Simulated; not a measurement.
We look at the strain energy of CdS, cell A over cell B. The value is E(A) − E(B), in meV per atom.

A: CdS (wurtzite, P6₃mc), 4 atoms in the cell, strained: lattice held at the given values, k-point mesh 9×9×4 on the run's own vectors.
```
CELL_PARAMETERS angstrom
      4.00209     0.00000     0.00000
     -2.00104     3.46591     0.00000
      0.00000     0.00000     6.91521
ATOMIC_POSITIONS crystal
  Cd 0.66667 0.33333 0.50751
  Cd 0.33333 0.66667 0.00751
  S  0.66667 0.33333 0.86949
  S  0.33333 0.66667 0.36949
```

B: CdS (wurtzite, P6₃mc), 4 atoms in the cell, strained: lattice held at the given values, k-point mesh 8×8×5 on the run's own vectors.
```
CdS
1.0
    4.16884     0.00000     0.00000
   -2.08442     3.61032     0.00000
    0.00000     0.00000     6.77962
Cd S
2 2
Direct
  0.66667   0.33333   0.50022
  0.33333   0.66667   0.00022
  0.66667   0.33333   0.87678
  0.33333   0.66667   0.37678
```

Computed with an electronic-structure code (plane waves, PAW), the program's default PAW set, cutoff 420 eV, 500 eV for r2SCAN. The structures are at rest with PBE, within the held lattices; other levels are single points on them. HSE06 runs on coarser k-point meshes, mended by the PBE difference between the two meshes. Neutral cells; Fermi-Dirac smearing of at most 0.05 eV in the solids, energies taken to zero width. The lattices are those relaxed with PBE or held as stated, so at other levels the solids can be strained, which adds to the spread. A dispersion term (D3(BJ), or D4 for r2SCAN) was computed beside these levels and is taken off wherever the name lacks it. Static lattices, no vibrational contributions.

Problem. What is the computed value (r2SCAN)?

Solution. 25 meV/atom for A less B, so CdS (wurtzite, P6₃mc) (B) lies lower.

Problem. How does the value move with the functional?

Solution. 
```csv
Functional,value (meV/atom),less r2SCAN
PBE,37,12
HSE06,28,3
```

The levels span 12 meV/atom, from r2SCAN (25) to PBE (37).

The program is a first-principles code.
